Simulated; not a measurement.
Levels about the gap of amorphous In₉Ga₉Zn₉O₃₇Ag₂ (66 atoms in a cell of 857 Å³, 5.93 g/cm³; zone centre alone, so wide bands show as single levels with stretches between that a denser mesh fills), at the geometry that PBE relaxed, where it gives 0.1 GPa on a denser mesh. The participation number counts the atoms over which a state spreads; weights are charges in smoothed Voronoi cells. The levels come from a single point, so bond lengths are those of that geometry. Method of the levels: PBE, scalar-relativistic without spin-orbit coupling. Sampling: the zone centre alone; Fermi-Dirac width 0.02 eV; no spin polarisation. The 0.36 eV between the highest filled and the lowest empty level is a value of this cell at the zone centre alone.

The cell was made by melting and quenching with the CHGNet potential and then relaxed with DFT. O atoms were pushed apart under 1.9 Å during the dynamics, to hinder bonds among them. The hot cell was widened where its pressure passed 15 GPa and brought back towards the set density. It is the lowest in DFT energy of 2 quenches. It is a model cell: composition and starting density were chosen by hand, and all elements were melted together. No dispersion term was used. Its density started from a set value of 6.03 and ended at 5.93 g/cm³. The simulated quench (nominally 210 K/ps over its main leg) is rapid and tends to freeze in more defects than a deposited or slowly cooled glass has. A cell of this size samples the disorder only roughly. Volume and shape were free in the relaxation.

```json
[
 {"E - E(highest filled), eV": "-0.61", "filling": "filled", "participation number": "14.5", "largest on": "O, 3 neighbours", "weight O": "0.87", "weight Ag": "0.03", "weight In": "0.01", "weight Zn": "0.06"},
 {"E - E(highest filled), eV": "-0.49", "filling": "filled", "participation number": "21.8", "largest on": "O, 3 neighbours", "weight O": "0.78", "weight Ag": "0.06", "weight In": "0.02", "weight Zn": "0.11"},
 {"E - E(highest filled), eV": "-0.40", "filling": "filled", "participation number": "23.8", "largest on": "O, 3 neighbours", "weight O": "0.79", "weight Ag": "0.08", "weight In": "0.02", "weight Zn": "0.09"},
 {"E - E(highest filled), eV": "-0.35", "filling": "filled", "participation number": "18.1", "largest on": "O, 4 neighbours", "weight O": "0.72", "weight Ag": "0.17", "weight In": "0.02", "weight Zn": "0.08"},
 {"E - E(highest filled), eV": "-0.25", "filling": "filled", "participation number": "11.2", "largest on": "O, 3 neighbours", "weight O": "0.85", "weight Ag": "0.04", "weight In": "0.02", "weight Zn": "0.07"},
 {"E - E(highest filled), eV": "-0.11", "filling": "filled", "participation number": "6.0", "largest on": "Ag, 5 neighbours", "weight O": "0.60", "weight Ag": "0.34", "weight In": "0.01", "weight Zn": "0.04"},
 {"E - E(highest filled), eV": "0.00", "filling": "filled", "participation number": "6.6", "largest on": "Ag, 5 neighbours", "weight O": "0.55", "weight Ag": "0.38", "weight In": "0.01", "weight Zn": "0.04"},
 {"E - E(highest filled), eV": "0.36", "filling": "empty", "participation number": "56.3", "largest on": "Ag, 5 neighbours", "weight O": "0.49", "weight Ag": "0.07", "weight In": "0.19", "weight Zn": "0.13"},
 {"E - E(highest filled), eV": "3.04", "filling": "empty", "participation number": "23.7", "largest on": "Ag, 5 neighbours", "weight O": "0.53", "weight Ag": "0.22", "weight In": "0.12", "weight Zn": "0.05"},
 {"E - E(highest filled), eV": "3.12", "filling": "empty", "participation number": "18.6", "largest on": "In, 6 neighbours", "weight O": "0.57", "weight Ag": "0.02", "weight In": "0.30", "weight Zn": "0.05"},
 {"E - E(highest filled), eV": "3.27", "filling": "empty", "participation number": "24.3", "largest on": "In, 4 neighbours", "weight O": "0.57", "weight Ag": "0.07", "weight In": "0.24", "weight Zn": "0.07"},
 {"E - E(highest filled), eV": "3.49", "filling": "empty", "participation number": "36.1", "largest on": "In, 5 neighbours", "weight O": "0.57", "weight Ag": "0.02", "weight In": "0.21", "weight Zn": "0.12"},
 {"E - E(highest filled), eV": "3.61", "filling": "empty", "participation number": "40.9", "largest on": "In, 6 neighbours", "weight O": "0.58", "weight Ag": "0.02", "weight In": "0.19", "weight Zn": "0.09"},
 {"E - E(highest filled), eV": "3.64", "filling": "empty", "participation number": "36.3", "largest on": "In, 5 neighbours", "weight O": "0.59", "weight Ag": "0.02", "weight In": "0.23", "weight Zn": "0.09"}
]
```

Most localised among these is the filled level at -0.11 eV. Most of its weight is spread over O atoms, but the single atom with the largest share is a Ag atom, which has 5 neighbours (O 2.42 Å, O 2.48 Å, O 2.49 Å, O 2.51 Å, Ag 2.70 Å).
